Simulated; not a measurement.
Base system: Ag in the fcc (Cu type) structure (space group Fm-3m, No. 225; relaxed with 0.1 eV smearing).

```yaml
crystal:
  lattice:
    - [0.00000, 2.02691, 2.02691]
    - [2.02691, 0.00000, 2.02691]
    - [2.02691, 2.02691, 0.00000]
  atoms:
    - { symbol: Ag, position: [0.00000, 0.00000, 0.00000] }
```

Cartesian axes are those of the cell as printed.

The values are results of Kohn–Sham DFT with the PBEsol functional, run with PAW and 420 eV plane waves, without spin-orbit coupling, not measurements.

Base values:

- Shortest interatomic distance = 286.6 pm
- Pressure = 0.0 GPa

Modification: uniaxial strain ε_zz = −1.80 %, all other strain components held at zero, atoms relaxed at fixed cell.

Task: What does the calculation give for the shortest interatomic distance after the change?

Result: The shortest interatomic distance decreases by 2.57 pm, from 286.6 pm to 284.1 pm.

Task: Estimate the effect on the pressure.

Result: The pressure (mean of the normal stresses, compression positive) goes from zero to 2.3 GPa.

Task: What happens to the energy relative to the base?

Result: The energy rises by 2.5 meV/atom.

Whether these cells are dynamically stable was not tested.
